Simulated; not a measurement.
Base system: KI in the rock salt structure (space group Fm-3m, No. 225; a = 7.182 Å). Axes: x, y, z lie along the cube axes.

The values are results of PBE, PAW, 420 eV (spin-orbit coupling left out), not measurements.

Before the change:

The valley order is Γ 3.86 eV; X along ⟨100⟩ 5.02 eV.

Now apply this change: the cell is compressed by 2.00 % along z with no lateral relaxation, atoms relaxed at fixed cell.

Q: What does the calculation give for the valley order after the change?

A: The valley order (the lowest conduction-band minima on the path, energy above the VBM, named in the base's zone) changes from Γ 3.86 eV; X along ⟨100⟩ 5.02 eV to Γ 3.90 eV; X along [001] 4.97 eV; X along [100] 4.99 eV.

Q: What does the calculation give for the energy relative to the base after the change?

A: The energy goes up by 1.5 meV/atom.

With I present, leaving out spin-orbit coupling can change the band edges. The levels and masses belong to the bands next to the band gap. The cells carry an imposed strain or load. Whether these cells are dynamically stable was not tested.
